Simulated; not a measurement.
## Step by step: surface energy of the MgO(100) slab, the mean of its two faces

Consider the surface energy of the MgO(100) slab, the mean of its two faces. Reaction: 7 MgO (rock salt) → cell A.

A: a slab of MgO (rock salt, Fm-3m) cut along (100), 14 atoms, square cell of 3.01 Å (9.0 Å²), symmetry P4/mmm within 0.02 Å, 12.8 Å thick under 16 Å of vacuum, in-plane vectors held at the crystal's; planes from bottom to top: MgO × 7; all atoms within 0.5 Å of the crystal's sites, in a cell too small to show a reconstruction; spin state with PBE: run without spin.

The program with PAW potentials; structures come from PBE relaxations, nuclei static, no net charge. The program runs with its PAW set soft_1. Other levels take these structures. The lattices are those relaxed with PBE, so at other levels the solids can be strained, which adds to the spread. A dispersion term (D3(BJ), or D4 for r2SCAN) was computed beside these levels and is taken off wherever the name lacks it.

Total energies of the cells in eV, at zero smearing width. They compare only within one column; the weights balance every element.

```tsv
cell	atoms	weight	r2SCAN	PBEsol
A: MgO(100) slab	14	+1	-17486.89545	-17329.87716
MgO (rock salt)	2	−7	-2498.31234	-2475.86718
```

r2SCAN: (-17486.89545) − 7 × (-2498.31234) = 1.2909 eV; dividing by 2 × 9.050 Å² and converting at 16.022 J/m² per eV/Å² gives 1.14 J/m².

PBEsol: (-17329.87716) − 7 × (-2475.86718) = 1.1931 eV; dividing by 2 × 9.050 Å² and converting at 16.022 J/m² per eV/Å² gives 1.06 J/m².
